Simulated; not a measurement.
The starting structures come from a database of crystals and need not be the phases stable at ambient conditions.

Crystal: ZnS (P3m1, not sure to be the ambient phase, 28 atoms a cell, 19.6 Å³ an atom); both levels run on this one cell.

Complex bands along the normal of (001) by the program (plane waves, PAW, no spin-orbit coupling). r2SCAN gives a gap of 2.74 eV and a slowest mid-gap decay of 0.174 1/Å.

**Question.** What does PBE give on the same cell, and what does that do to the current through 2 nm?

**Answer.** Gap 2.18 eV, κ = 0.149 1/Å. The mid-gap transmission through 2 nm changes by exp(2 × 20 × (0.174 − 0.149)) = a factor of 2.7 against r2SCAN.

The program is an electronic-structure code.
